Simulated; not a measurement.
The slab is monolayer MoS2, 4x4 cell, one far atom fixed; cell 12.7 x 12.7 Å at 60°; in-plane lattice constant set by hand. All values below come from PBE-D3(BJ) (plane waves to 420 eV, PAW). k mesh 1 x 1 x 1. The slab states were run without spin polarisation. No Hubbard U. Results hold for this cell, coverage and mesh. No zero-point or entropy terms are included. Relaxed states are local minima reached from one prepared geometry each.

One TMG a cell is brought to monolayer MoS2. Relaxed result near the molecule:

```
atom     x (Å)  y (Å)  z (Å)
------  ------  -----  -----
S(6)     4.743  6.384  4.124
S(9)     6.335  9.140  4.129
S(15)    6.331  3.637  4.128
S(18)    7.921  6.386  4.136
S(21)    9.509  9.141  4.125
S(27)    9.513  3.635  4.124
S(30)   11.098  6.385  4.128
Ga(b0)   7.907  6.373  7.145
C(b1)    6.041  7.020  7.318
H(b2)    5.300  6.251  7.070
H(b3)    5.892  7.310  8.370
H(b4)    5.849  7.911  6.707
C(b5)    9.399  7.666  7.322
H(b6)    9.110  8.689  7.052
H(b7)    9.706  7.669  8.381
H(b8)   10.278  7.376  6.731
C(b9)    8.280  4.434  7.322
H(b10)   8.128  4.168  8.380
H(b11)   7.590  3.818  6.731
H(b12)   9.311  4.172  7.054
```

What is the adsorption energy against the free TMG and the slab before, and how much of it is dispersion?

-0.60 eV (negative: bound); the D3 term gives -0.66 eV of it. Its closest contact to the surface is H(b4) to S(9) at 2.90 Å.

Here TMG is trimethylgallium.
